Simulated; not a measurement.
A self-consistent single point of PtS₂ (P3m1, 3 atoms in the cell) with the unnamed code.

Level of theory: PBE (plane waves, PAW; the unnamed code).

The change in words: lattice scaled by 0.98. Reference geometry:
```xyz
3
Lattice="1.7611 -3.0504 0.0000 1.7611 3.0504 0.0000 0.0000 0.0000 5.0148" Properties=species:S:1:pos:R:3 pbc="T T T"
Pt     0.0000     0.0000     0.0500
S      1.7611     1.0168     1.1534
S      1.7611    -1.0168     3.8614
```

Reference input (self-consistent single point, DFT, PBE, plane waves, default PAW files): basis.ecutwfc = 420 eV; kpoints.mp_grid.grid = 8 8 5; hamiltonian.xc = pbe; hamiltonian.pseudopotentials = {kind: paw} (the program's default PAW files); scf.occupations.method = fermi_dirac; scf.occupations.width = 0.05 eV. This run's input differs from it in these lines:

Unnamed-code input:
```diff
@@ -3,9 +3,9 @@
   lattice:
-    - [1.761150, -3.050401, 0.000000]
-    - [1.761150, 3.050401, 0.000000]
-    - [0.000000, 0.000000, 5.014800]
+    - [1.725927, -2.989393, 0.000000]
+    - [1.725927, 2.989393, 0.000000]
+    - [0.000000, 0.000000, 4.914504]
   atoms:
-    - { symbol: Pt, position_ang: [0.000000, 0.000000, 0.049998] }
-    - { symbol: S, position_ang: [1.761150, 1.016802, 1.153404] }
-    - { symbol: S, position_ang: [1.761150, -1.016802, 3.861396] }
+    - { symbol: Pt, position_ang: [0.000000, 0.000000, 0.048998] }
+    - { symbol: S, position_ang: [1.725927, 0.996466, 1.130336] }
+    - { symbol: S, position_ang: [1.725927, -0.996466, 3.784168] }
 basis:
```

Output, abridged:

```
SCF iter   1: F=—  HF=-14327.615103 eV  |F-HF|=—  |Δ(HF+E_count)|=         —  Δρ=4.02e-3  dr2=7.87e-3  ethr=1.77e-3  ⟨swp⟩=5.7  Hψ=3882  notcnv=0
all-band conjugate gradients solve this SCF's bands
preconditioner: auto → Resta (q_TF=auto, 2.500 Å⁻¹)
SCF iter   2: F=—  HF=-14327.613718 eV  |F-HF|=—  |Δ(HF+E_count)|=   1.38e-3  Δρ=2.10e-3  dr2=2.76e-3  ethr=2.62e-5  ⟨swp⟩=2.0  Hψ=1249  notcnv=0
   [... lines left out ...]
SCF iter   4: F=—  HF=-14327.613624 eV  |F-HF|=—  |Δ(HF+E_count)|=   1.99e-5  Δρ=2.41e-4  dr2=2.63e-5  ethr=7.30e-7  ⟨swp⟩=2.8  Hψ=1223  notcnv=0
SCF iter   5: F=—  HF=-14327.613584 eV  |F-HF|=—  |Δ(HF+E_count)|=   4.04e-5  Δρ=8.12e-5  dr2=5.41e-6  ethr=8.76e-8  ⟨swp⟩=2.0  Hψ=1147  notcnv=0
SCF iter   6: F=—  HF=-14327.613584 eV  |F-HF|=—  |Δ(HF+E_count)|=   2.46e-7  Δρ=3.16e-5  dr2=7.25e-7  ethr=1.80e-8  ⟨swp⟩=2.0  Hψ=1108  notcnv=0
SCF iter   7: F=-14327.613584 eV  HF=-14327.613584 eV  |F-HF|=2.01e-8  |Δ(HF+E_count)|=   2.08e-7  Δρ=1.00e-5  dr2=8.18e-8  ethr=3.33e-10  ⟨swp⟩=3.0  Hψ=3224  notcnv=0
SCF 1 converged in 7 iterations: F = -14327.613584 eV  dr2 = 8.18e-8
Free energy (F): -14327.613584 eV
Internal energy: -14327.613580 eV  (E = F + TS)
E sigma→0 (E₀):  -14327.613582 eV
Entropy (-TS):   -0.000004 eV (-0.001 meV/atom)
Fermi energy:    12.939108 eV
--- Forces (eV/Å), atoms counted from 1 ---
  atom   1  Pt    -0.00000000    -0.00000000    -1.16800800
  atom   2  S      0.00000000    -0.00000000     2.95539167
  atom   3  S      0.00000000     0.00000000    -1.78742002
--- Stress (GPa, compression-positive) ---
       29.248421       0.000000      -0.000000
        0.000000      29.248421      -0.000000
       -0.000000      -0.000000      20.223528
  P = ⅓ Tr σ = 26.2401 GPa (262.401 kbar)
  The stress holds the Pulay correction. Without it, at fixed plane waves, as pw.x and ABINIT print it: P = 26.2004 GPa
```

The run converged in 7 iterations. Against the reference run the free energy rises by 128 meV/atom, the pressure goes from 13.40 to 26.24 GPa, the largest force goes from 1.844 to 2.955 eV/Å and the gap on the mesh goes from 0.953 to 1.009 eV.

The starting cell has typed, rounded lattice constants, without a prior relaxation at this level. Its lattice was rescaled by up to half a per cent. One atom was moved a little off its site on purpose. For this run, on top of that: lattice scaled by 0.98. Spin-orbit coupling is off. With a pressure of about 26 GPa the cell is away from its equilibrium volume at this level. Forces in this geometry exceed 1 eV/Å. The unnamed code's pressure includes its estimate of the finite-basis (Pulay) stress.
